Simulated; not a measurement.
For ZrB (Fm-3m, No. 225, 2 atoms in the cell; start COD 9008776), LDA (plane waves, PAW) gives:

| Quantity | Result |
|---|---|
| lattice parameter a | 4.831 Å |
| bulk modulus B0 | 177 GPa |
| cohesive energy | 7.66 eV/atom |

**Question.** What does r²SCAN (PAW) give for the same quantities?

**Answer.** 
- lattice constant a: 4.912 Å (increases by 1.7 %)
- bulk modulus: 163 GPa (shrinks by 7.9 %)
- cohesive energy: 6.38 eV/atom (falls by 1.28 eV/atom)

Changes are worked out from the printed values.

Unless a cell is named, each level is at its own relaxed cell (LDA 14.09, r²SCAN 14.81 Å³/atom).

Caveats: the bulk modulus is −V dP/dV from two relaxed cells at ±2 % in volume (LDA, r²SCAN); the relaxation could not lower the start's symmetry, so the cell can be a saddle point above a distorted one (LDA, r²SCAN). The program's density-functional and Hartree–Fock values are scalar-relativistic unless marked +SOC, with PAW data made under PBE.
